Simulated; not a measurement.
## InAs, alloy series

Consider InAs in the zinc blende structure (space group F-43m, No. 216; a = 6.186 Å).

The other end (x = 1) is CdAs in the zinc blende structure (space group F-43m, No. 216; a hypothetical phase, not in the database extracts checked): 28.84 Å³/atom, gap zero; this end may not be an ambient phase.

Cd replaces a fraction x of In; each row is one arrangement (x, atoms in the cell, starting space group or random), fully relaxed.

Method: PBE, PAW, cutoff 420 eV, no spin-orbit coupling.

Notes on the quantities. mixing energy: to 0.01 eV only: unlike meshes or grids; against an end that may be hypothetical.

```json
[
 {"case": "base", "shortest interatomic distance": "267.9 pm", "mixing energy": "–"},
 {"case": "x(Cd) = 0.333, 6 atoms, P3m1", "shortest interatomic distance": "264.4 pm", "mixing energy": "-0.01 eV/atom"},
 {"case": "x(Cd) = 0.333, 6 atoms, I-4m2", "shortest interatomic distance": "265.5 pm", "mixing energy": "-0.01 eV/atom"},
 {"case": "x(Cd) = 0.5, 4 atoms, P-4m2", "shortest interatomic distance": "265.8 pm", "mixing energy": "-0.01 eV/atom"},
 {"case": "x(Cd) = 0.667, 6 atoms, P3m1", "shortest interatomic distance": "263.8 pm", "mixing energy": "0.00 eV/atom"}
]
```

Each cell is one ordered arrangement of few atoms, which overstates ordering effects compared with a random alloy. Whether these cells are dynamically stable was not tested. All final runs are without spin polarisation. An odd electron count without spin: CdIn2As3, CdAs and CdInAs2. The zero or small gap of InAs may open or grow at a better level of theory.
